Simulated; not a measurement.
AlN (wurtzite), pyramidal I {10-11} plane, cut in the gap of 1.08 Å between Al and N layers, slip along 1/3<11-20>. One fault in a tilted cell, atoms relaxed along the normal alone, height held. The relaxation kept the symmetry of its start, so a lower minimum of less symmetry isn't excluded. Γ-centred 9×5×2 mesh, Fermi-Dirac smearing of 0.05 eV. On the geometry relaxed with PBE (plane waves, PAW), PBE's highest fault energy of the shifts 1/6, 1/3, 1/2 and 2/3 is 3.32 J/m². Spin-orbit coupling is left out.

What does r2SCAN give on the same geometry, and which way does PBE differ? What does the single point cost against one with a GGA (PBEsol)?

3.47 J/m²: PBE lies below it by 4 %. The others differ from it by -7 % (LDA), -6 % (PBEsol). A single point costs roughly 3 times PBEsol's. r2SCAN is a yardstick, not the exact value, and runs at PBE's lattice, where the bulk stands at -8.1 GPa in LDA, -3.4 GPa in PBEsol, -4.6 GPa in r2SCAN.
